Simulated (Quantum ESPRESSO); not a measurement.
Worked example: self-consistent single point of NiH₃ (P6_3/mmc, 8 atoms in the cell) in Quantum ESPRESSO.

Level of theory: LDA (PZ), PSlibrary ultrasoft (LDA) pseudopotentials (plane waves; Quantum ESPRESSO).

```yaml
crystal:
  lattice:
    - [5.10811, 0.00000, 0.00000]
    - [-2.55405, 4.42375, 0.00000]
    - [0.00000, 0.00000, 2.34043]
  atoms:
    - { symbol: Ni, position: [0.66667, 0.33333, 0.25000] }
    - { symbol: Ni, position: [0.33333, 0.66667, 0.75000] }
    - { symbol: H, position: [0.41911, 0.20955, 0.75000] }
    - { symbol: H, position: [0.58089, 0.79044, 0.25000] }
    - { symbol: H, position: [0.20955, 0.41911, 0.25000] }
    - { symbol: H, position: [0.79044, 0.58089, 0.75000] }
    - { symbol: H, position: [0.79044, 0.20955, 0.75000] }
    - { symbol: H, position: [0.20955, 0.79044, 0.25000] }
```

Reference input (self-consistent single point, DFT, LDA (PZ), plane waves, PSlibrary ultrasoft (LDA) pseudopotentials): ecutwfc = 55 Ry; ecutrho = 330 Ry; occupations = smearing; smearing = cold; degauss = 0.0036749 Ry; potentials = {Ni: Ni.pz-n-rrkjus_psl.1.0.0.UPF, H: H.pz-rrkjus_psl.1.0.0.UPF}; K_POINTS = automatic 5 5 9 0 0 0; conv_thr = 1e-09 Ry; mixing_beta = 0.7. This run's input differs from it in these lines:

```diff
@@ -20,3 +20,3 @@
 &ELECTRONS
-  conv_thr = 1.0d-9
+  conv_thr = 7.3e-03
   mixing_beta = 0.7
```

Output, abridged:

```
     Self-consistent Calculation

     iteration #  1     ecut=    55.00 Ry     beta= 0.70

     total energy              =    -206.97651197 Ry
     estimated scf accuracy    <       0.30474829 Ry

     iteration #  2     ecut=    55.00 Ry     beta= 0.70

     total energy              =    -206.82732986 Ry
     estimated scf accuracy    <       1.97303511 Ry

     iteration #  3     ecut=    55.00 Ry     beta= 0.70

     total energy              =    -207.11741781 Ry
     estimated scf accuracy    <       0.01164956 Ry

     iteration #  4     ecut=    55.00 Ry     beta= 0.70
     End of self-consistent calculation

     the Fermi energy is     5.4365 ev

!    total energy              =    -207.11886317 Ry
     estimated scf accuracy    <       0.00223985 Ry
     smearing contrib. (-TS)   =       0.00004554 Ry
     internal energy E=F+TS    =    -207.11890871 Ry

     convergence has been achieved in   4 iterations

     Forces acting on atoms (cartesian axes, Ry/au):

     atom    1 type  1   force =    -0.00000000    0.00000000    0.00000000
     atom    2 type  1   force =     0.00000000    0.00000000   -0.00000000
     atom    3 type  2   force =    -0.00521652   -0.00301176   -0.00000000
     atom    4 type  2   force =     0.00521652    0.00301176    0.00000000
     atom    5 type  2   force =     0.00000000   -0.00602352   -0.00000000
   [... lines left out ...]
     Total force =     0.014755     Total SCF correction =     0.015009
   [... lines left out ...]
     SCF correction compared to forces is large: reduce conv_thr to get better values

          total   stress  (Ry/bohr**3)                   (kbar)     P=      402.08
   0.00292049   0.00000000  -0.00000000          429.62        0.00       -0.00
   0.00000000   0.00292049  -0.00000000            0.00      429.62       -0.00
   0.00000000   0.00000000   0.00235897            0.00        0.00      347.02

   JOB DONE.
```

The run converged in 4 iterations. Against the reference run the free energy goes up by 3.1 meV/atom, the pressure goes from -0.56 to 40.21 GPa and the largest force goes from 0.167 to 0.155 eV/Å. The full log also holds: “SCF correction compared to forces is large: reduce conv_thr to get better values”.

The starting cell comes from a database of computed structures (which also holds hypothetical and non-ambient phases and stackings), without a prior relaxation at this level. Spin polarisation is off. The pressure of about 40 GPa is an artefact of the loose conv_thr, not a sign of a compressed cell: with the density converged, the same cell has -0.56 GPa, close to zero.
